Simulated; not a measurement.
**A computed series for AlCr3B4: pressure series**

The parent structure is AlCr₃B₄ (space group Pmmm, No. 47; a = 2.903 Å, b = 2.918 Å, c = 8.039 Å; non-magnetic).

Cell and atoms are relaxed at each pressure.

The values are results of PBEsol, no spin-orbit coupling, not measurements.

Notes on the quantities. enthalpy: H = E + PV relative to the base's energy.

```csv
case,enthalpy,shortest interatomic distance,density
base,–,1.729 Å,5.52 g/cm³
pressure −2 GPa,-0.11 eV/atom,1.733 Å,5.47 g/cm³
pressure −1 GPa,-0.05 eV/atom,1.731 Å,5.50 g/cm³
pressure 0.3 GPa,+0.02 eV/atom,1.729 Å,5.52 g/cm³
pressure 0.7 GPa,+0.04 eV/atom,1.728 Å,5.53 g/cm³
pressure 1.5 GPa,+0.08 eV/atom,1.727 Å,5.55 g/cm³
pressure 3 GPa,+0.16 eV/atom,1.724 Å,5.58 g/cm³
pressure 5 GPa,+0.26 eV/atom,1.721 Å,5.62 g/cm³
pressure 7.5 GPa,+0.39 eV/atom,1.717 Å,5.67 g/cm³
pressure 10 GPa,+0.52 eV/atom,1.713 Å,5.72 g/cm³
```

Load acts through the strain it causes; cell and atoms are relaxed under it. Whether these cells are dynamically stable was not tested. Competing high-pressure phases were not computed. Seeded moments were not kept for the base. All final runs are without spin polarisation. An odd electron count without spin: AlCr3B4.
